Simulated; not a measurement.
An input (PBE, PAW, 420 eV (no spin-orbit coupling)):

Input:
```yaml
crystal:
  lattice:
    - [3.4442383296, 0, 0]
    - [1.7221191648, 2.9827978901, 0]
    - [1.7221191648, -0.9942659634, 2.7774850276]
  atoms:
    - { symbol: Ca, position: [0, 0, 0] }
    - { symbol: O, position: [0, 0.5, 0.5] }
basis: { ecutwfc: 420, ecutrho_ratio: 4, xc_grid: 2, fft_grid_basis: typed }
kpoints: { mp_grid: { grid: [12, 12, 12] } }
hamiltonian:
  xc: pbe
  dispersion: none
  pseudopotentials: { kind: paw }
scf: { occupations: { method: fermi_dirac, width: 0.05 } }
relax: { f_tol: 0.005, max_steps: 50, cell: { stress_tol: 0.01, fix: [a, b, gamma] } }
output: { forces: true, stress: true }
checkpoint: { write: state.ck, write_every: 1000 }
```

Q: Which symmetry and how many k-points will the program report, and about how many plane waves at Γ?

A: Space group R-3m (ITA 166) with 12 operations, k-points 189 of 1728, and 537 plane waves at Γ.

Q: And the final pressure?

A: -1.25 GPa (compression positive).

The cells carry an imposed strain or load. Stability against distortions was not tested. The cell was made from CaO in the rock salt structure (space group Fm-3m, No. 225) by this change: biaxial strain +0.83 %, plane normal [111], relaxed out of plane.
